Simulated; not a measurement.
A structure of Rh-slab on HfN(111), Hf-ended-slab (a run towards one local minimum of the spacing) (layers strained to one cell) off equilibrium:

```yaml
crystal:
  lattice:
    - [5.49537, 0.00000, 0.00000]
    - [-2.74769, 4.75913, 0.00000]
    - [0.00000, 0.00000, 35.09300]
  atoms:
    - { symbol: Hf, position: [0.33333, 0.33333, 0.25646] }
    - { symbol: Hf, position: [0.66667, 0.00000, 0.25646] }
    - { symbol: Hf, position: [0.00000, 0.66667, 0.25646] }
    - { symbol: N, position: [0.33333, 0.00000, 0.29364] }
    - { symbol: N, position: [0.66667, 0.66667, 0.29364] }
    - { symbol: N, position: [0.00000, 0.33333, 0.29364] }
    - { symbol: Hf, position: [0.00000, 0.00000, 0.33082] }
    - { symbol: Hf, position: [0.33333, 0.66667, 0.33082] }
    - { symbol: Hf, position: [0.66667, 0.33333, 0.33082] }
    - { symbol: N, position: [0.33333, 0.33333, 0.36801] }
    - { symbol: N, position: [0.66667, 0.00000, 0.36801] }
    - { symbol: N, position: [0.00000, 0.66667, 0.36801] }
    - { symbol: Hf, position: [0.33333, 0.00000, 0.40519] }
    - { symbol: Hf, position: [0.66667, 0.66667, 0.40519] }
    - { symbol: Hf, position: [0.00000, 0.33333, 0.40519] }
    - { symbol: N, position: [0.00000, 0.00000, 0.44237] }
    - { symbol: N, position: [0.33333, 0.66667, 0.44237] }
    - { symbol: N, position: [0.66667, 0.33333, 0.44237] }
    - { symbol: Hf, position: [0.33333, 0.33333, 0.47955] }
    - { symbol: Hf, position: [0.66667, 0.00000, 0.47955] }
    - { symbol: Hf, position: [0.00000, 0.66667, 0.47955] }
    - { symbol: Rh, position: [0.33333, 0.16667, 0.55648] }
    - { symbol: Rh, position: [0.33333, 0.66667, 0.55648] }
    - { symbol: Rh, position: [0.83333, 0.16667, 0.55648] }
    - { symbol: Rh, position: [0.83333, 0.66667, 0.55648] }
    - { symbol: Rh, position: [0.50000, 0.50000, 0.61883] }
    - { symbol: Rh, position: [0.50000, 0.00000, 0.61883] }
    - { symbol: Rh, position: [0.00000, 0.50000, 0.61883] }
    - { symbol: Rh, position: [0.00000, 0.00000, 0.61883] }
    - { symbol: Rh, position: [0.66667, 0.33333, 0.68118] }
    - { symbol: Rh, position: [0.66667, 0.83333, 0.68118] }
    - { symbol: Rh, position: [0.16667, 0.33333, 0.68118] }
    - { symbol: Rh, position: [0.16667, 0.83333, 0.68118] }
    - { symbol: Rh, position: [0.33333, 0.16667, 0.74354] }
    - { symbol: Rh, position: [0.33333, 0.66667, 0.74354] }
    - { symbol: Rh, position: [0.83333, 0.16667, 0.74354] }
    - { symbol: Rh, position: [0.83333, 0.66667, 0.74354] }
```

Computed with PBE+D3(BJ) (plane waves to 420 eV, PAW). No spin–orbit coupling. Its k-point mesh 7×7×1, Fermi–Dirac width 0.05 eV. A dipole correction is on.

Problem. What forces act on the atoms (eV/Å, in the order given)?

Solution. 
```json
[
 {"atom": "Hf1", "Fx": "0.005", "Fy": "-0.006", "Fz": "0.330"},
 {"atom": "Hf2", "Fx": "0.003", "Fy": "0.007", "Fz": "0.330"},
 {"atom": "Hf3", "Fx": "-0.008", "Fy": "-0.001", "Fz": "0.330"},
 {"atom": "N4", "Fx": "-0.003", "Fy": "0.002", "Fz": "0.195"},
 {"atom": "N5", "Fx": "0.003", "Fy": "0.001", "Fz": "0.195"},
 {"atom": "N6", "Fx": "0.000", "Fy": "-0.003", "Fz": "0.195"},
 {"atom": "Hf7", "Fx": "0.000", "Fy": "0.000", "Fz": "-1.231"},
 {"atom": "Hf8", "Fx": "0.000", "Fy": "0.000", "Fz": "-1.195"},
 {"atom": "Hf9", "Fx": "0.000", "Fy": "0.000", "Fz": "-1.213"},
 {"atom": "N10", "Fx": "-0.002", "Fy": "0.000", "Fz": "0.026"},
 {"atom": "N11", "Fx": "0.001", "Fy": "-0.001", "Fz": "0.026"},
 {"atom": "N12", "Fx": "0.001", "Fy": "0.002", "Fz": "0.026"},
 {"atom": "Hf13", "Fx": "0.028", "Fy": "-0.034", "Fz": "1.154"},
 {"atom": "Hf14", "Fx": "-0.044", "Fy": "-0.007", "Fz": "1.154"},
 {"atom": "Hf15", "Fx": "0.016", "Fy": "0.041", "Fz": "1.154"},
 {"atom": "N16", "Fx": "0.000", "Fy": "0.000", "Fz": "-0.013"},
 {"atom": "N17", "Fx": "0.000", "Fy": "0.000", "Fz": "-0.311"},
 {"atom": "N18", "Fx": "0.000", "Fy": "0.000", "Fz": "-0.029"},
 {"atom": "Hf19", "Fx": "-0.198", "Fy": "0.398", "Fz": "1.639"},
 {"atom": "Hf20", "Fx": "-0.246", "Fy": "-0.371", "Fz": "1.639"},
 {"atom": "Hf21", "Fx": "0.444", "Fy": "-0.027", "Fz": "1.639"},
 {"atom": "Rh22", "Fx": "0.090", "Fy": "-0.294", "Fz": "-1.188"},
 {"atom": "Rh23", "Fx": "0.000", "Fy": "0.000", "Fz": "-1.351"},
 {"atom": "Rh24", "Fx": "0.210", "Fy": "0.224", "Fz": "-1.188"},
 {"atom": "Rh25", "Fx": "-0.299", "Fy": "0.069", "Fz": "-1.188"},
 {"atom": "Rh26", "Fx": "-0.102", "Fy": "-0.136", "Fz": "0.109"},
 {"atom": "Rh27", "Fx": "0.169", "Fy": "-0.020", "Fz": "0.109"},
 {"atom": "Rh28", "Fx": "-0.067", "Fy": "0.156", "Fz": "0.109"},
 {"atom": "Rh29", "Fx": "0.000", "Fy": "0.000", "Fz": "-0.009"},
 {"atom": "Rh30", "Fx": "0.000", "Fy": "0.000", "Fz": "0.123"},
 {"atom": "Rh31", "Fx": "0.004", "Fy": "-0.010", "Fz": "0.162"},
 {"atom": "Rh32", "Fx": "-0.010", "Fy": "0.002", "Fz": "0.162"},
 {"atom": "Rh33", "Fx": "0.007", "Fy": "0.008", "Fz": "0.162"},
 {"atom": "Rh34", "Fx": "0.005", "Fy": "-0.021", "Fz": "-0.520"},
 {"atom": "Rh35", "Fx": "0.000", "Fy": "0.000", "Fz": "-0.497"},
 {"atom": "Rh36", "Fx": "0.016", "Fy": "0.015", "Fz": "-0.520"},
 {"atom": "Rh37", "Fx": "-0.021", "Fy": "0.006", "Fz": "-0.520"}
]
```
